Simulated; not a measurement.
ZnO under load (space group P6_3mc), PBE with spin-orbit coupling, rigid bands run with an electronic-structure code. Condition of this run: biaxial stress in the c plane of 6.6 GPa (compression positive) (the target of the relaxation). Band gap 0.74 eV, N_c = 1.55e18 cm⁻³ and N_v = 9.21e19 cm⁻³ at 300 K, conductivity masses along z (a = (3.13, 0.00, 0.00) Å; b = (-1.57, 2.71, 0.00) Å; c = (0.00, 0.00, 5.37) Å) of 0.156 mₑ (electrons) and 2.57 mₑ (holes). Take k_BT = 0.02585 eV.

Task: Find the intrinsic carrier density and the intrinsic Fermi level.

Result: n_i = √(N_c N_v) exp(−E_g/2k_BT) = 1.19e19 × exp(−14.31) = 7.3e12 cm⁻³. The level lies (k_BT/2) ln(N_v/N_c) = 53 meV from mid-gap (positive towards the conduction band). Each 0.1 eV added to the gap lowers n_i by a factor of 6.9.

Task: What thermal injection velocity √(2k_BT/πm) limits a ballistic channel along the direction named?

Result: 1.36e7 cm/s for electrons and 3.36e6 cm/s for holes, a ratio of √(m_h/m_e) = 4.06, for dilute carriers.

Task: What built-in voltage has an abrupt junction with N_A = 1e16 and N_D = 1e17 cm⁻³, all dopants ionised?

Result: V_bi = E_g/e − (k_BT/e) ln(N_c N_v/(N_A N_D)) = 0.74 − 0.02585 × 11.87 = 0.43 V, for the computed gap.

Rigid bands with the computed gap. PBE puts the gap of ZnO far too low, so the real n_i is many orders of magnitude smaller and the real built-in voltage much larger. The masses take one relaxation time for all states. Geometry: cell and atoms relaxed with PBEsol.
